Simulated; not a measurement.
Defect: F vacancy in InF3 (R-3c), charge state +1. The step: a nearby F atom hops onto the vacant site; the atom moves 2.76 Å along (0.18, 0.56, 0.00) of the unit cell; the moving atom starts with neighbours In at 2.07, In at 2.15 Å and ends with In at 2.07, In at 2.14 Å. A PBE band (plane-wave PAW, the Γ point alone, 96 host sites, 27 SCF runs with any check of the saddle's order, static, no finite-size correction) gives a forward barrier of 0.53 eV. The saddle point's order was not checked. The charge state is imposed; whether it is stable for some Fermi level was not computed. Forms of the defect that were not tried may lie lower.

Single points at the band's start and saddle point can refine it. Rough cost of one point, in units of the band's mean SCF on the same machine:

```tsv
Level	Cost of one point
PBE, a 2×2×2 k-point mesh shifted by half a step along c	about 8
r2SCAN at 500 eV, the Γ point alone	about 3
```

### Question
Which of these move the barrier by more than 0.1 eV, and how far does each move it?

### Answer
Not one does. PBE, a 2×2×2 k-point mesh shifted by half a step along c: 0.00 eV; r2SCAN at 500 eV, the Γ point alone: +0.08 eV. Each functional is compared with PBE at the same k-points.

The program is a quantum-chemistry and plane-wave code.
